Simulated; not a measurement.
A structure of fluorite-type CoSi2 (0 0 1) on anatase TiO2 (0 0 1) (film strained to the substrate, started from cuts of the bulks and a machine-learned relaxation; slabs Ti8O16 and Co4Si8, which can lie off the formulas) off equilibrium:

```yaml
crystal:
  lattice:
    - [3.79876, 0.00000, -0.00288]
    - [0.00000, 3.79876, -0.00755]
    - [1.24285, 0.57194, 31.39747]
  atoms:
    - { symbol: Ti, position: [0.45006, 0.97618, 0.04640] }
    - { symbol: Ti, position: [0.90617, 0.95150, 0.27809] }
    - { symbol: O, position: [0.40159, 0.94970, 0.29103] }
    - { symbol: O, position: [0.46427, 0.47501, 0.05925] }
    - { symbol: O, position: [0.96707, 0.98185, 0.03240] }
    - { symbol: O, position: [0.44974, 0.96869, 0.10891] }
    - { symbol: Ti, position: [0.92732, 0.46217, 0.20088] }
    - { symbol: Ti, position: [0.45281, 0.46688, 0.12294] }
    - { symbol: O, position: [0.94631, 0.46548, 0.13617] }
    - { symbol: O, position: [0.92362, 0.96009, 0.21352] }
    - { symbol: O, position: [0.43128, 0.46361, 0.18657] }
    - { symbol: O, position: [0.91013, 0.45323, 0.26391] }
    - { symbol: Ti, position: [0.38134, 0.93935, 0.35520] }
    - { symbol: Ti, position: [0.81607, 0.90503, 0.58672] }
    - { symbol: O, position: [0.28341, 0.90390, 0.59863] }
    - { symbol: O, position: [0.37671, 0.43758, 0.36861] }
    - { symbol: O, position: [0.88543, 0.94146, 0.34145] }
    - { symbol: O, position: [0.35857, 0.93064, 0.41897] }
    - { symbol: Ti, position: [0.82557, 0.41528, 0.51038] }
    - { symbol: Ti, position: [0.35372, 0.42894, 0.43251] }
    - { symbol: O, position: [0.84926, 0.42691, 0.44595] }
    - { symbol: O, position: [0.82837, 0.91365, 0.52365] }
    - { symbol: O, position: [0.33322, 0.41719, 0.49635] }
    - { symbol: O, position: [0.79487, 0.40693, 0.57329] }
    - { symbol: Co, position: [0.16578, 0.87426, 0.80244] }
    - { symbol: Co, position: [0.70538, 0.38304, 0.71681] }
    - { symbol: Co, position: [0.12311, 0.85297, 0.97180] }
    - { symbol: Co, position: [0.64122, 0.36470, 0.88624] }
    - { symbol: Si, position: [0.67888, 0.87619, 0.76133] }
    - { symbol: Si, position: [0.17579, 0.37810, 0.76140] }
    - { symbol: Si, position: [0.21030, 0.38538, 0.67876] }
    - { symbol: Si, position: [0.62035, 0.88737, 0.67412] }
    - { symbol: Si, position: [0.62919, 0.85894, 0.93175] }
    - { symbol: Si, position: [0.12805, 0.35935, 0.93243] }
    - { symbol: Si, position: [0.15231, 0.36882, 0.84631] }
    - { symbol: Si, position: [0.65230, 0.86941, 0.84613] }
```

Calculation: PBE (plane waves to 420 eV, PAW). No spin–orbit coupling; the runs are not spin-polarised. Its k-point mesh 8×8×1, Fermi–Dirac width 0.05 eV.

Q: What forces act on the atoms (eV/Å, in the order given), and what is the pressure?

A: 
```tsv
atom	Fx	Fy	Fz
Ti1	0.515	0.145	0.739
Ti2	-0.003	-0.003	-0.038
O3	-0.008	-0.002	-0.038
O4	-0.037	-0.057	-0.201
O5	0.405	-0.400	-1.278
O6	-0.089	-0.026	-0.100
Ti7	-0.010	-0.002	-0.209
Ti8	0.020	0.010	0.177
O9	-0.043	-0.003	0.013
O10	-0.011	-0.017	0.105
O11	-0.008	-0.005	-0.018
O12	-0.001	0.000	0.086
Ti13	-0.005	0.000	0.365
Ti14	0.273	0.000	-0.796
O15	-0.090	0.006	0.185
O16	-0.003	-0.001	-0.227
O17	-0.004	-0.003	-0.113
O18	-0.006	-0.001	-0.265
Ti19	-0.006	0.002	0.149
Ti20	-0.002	-0.002	0.503
O21	0.001	0.002	-0.114
O22	-0.001	0.001	-0.230
O23	-0.022	0.003	-0.213
O24	-0.060	0.003	0.294
Co25	0.003	-0.018	0.489
Co26	-0.476	-0.038	0.475
Co27	-0.798	0.450	1.174
Co28	0.042	-0.094	0.924
Si29	0.062	0.022	-0.560
Si30	0.187	0.042	-0.249
Si31	-0.571	0.021	0.101
Si32	0.734	0.003	0.225
Si33	-0.202	-0.048	-0.276
Si34	0.140	0.027	-0.782
Si35	0.096	-0.008	-0.165
Si36	-0.022	-0.010	-0.130
```

Pressure: -1.00 GPa.
